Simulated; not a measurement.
**Response to strain in CuAu**

The parent structure is CuAu (space group P4/mmm, No. 123; a = 2.813 Å, c = 3.593 Å; relaxed with 0.1 eV smearing). Axes: x, y, z lie along a, b, c of the conventional cell.

Strains are applied to the cell and any free atomic positions relax; under biaxial strain the out-of-plane vector relaxes too.

The values are results of plane-wave PAW DFT at the PBEsol level (unnamed code 420 eV), without spin-orbit coupling, not measurements.

Candidates:
(a) biaxial strain −2.00 %, plane normal [001], relaxed out of plane
(b) biaxial strain +1.00 %, plane normal [001], relaxed out of plane
(c) biaxial strain +2.00 %, plane normal [001], relaxed out of plane
(d) biaxial strain −1.00 %, plane normal [001], relaxed out of plane

Problem. Order them by out-of-plane strain, lowest first.

Solution. (c) biaxial strain +2.00 %, plane normal [001], relaxed out of plane (-3.66 %), (b) biaxial strain +1.00 %, plane normal [001], relaxed out of plane (-1.80 %), (d) biaxial strain −1.00 %, plane normal [001], relaxed out of plane (+1.73 %), (a) biaxial strain −2.00 %, plane normal [001], relaxed out of plane (+3.41 %)

No phonon test of stability was made. The final runs are not spin-polarised.
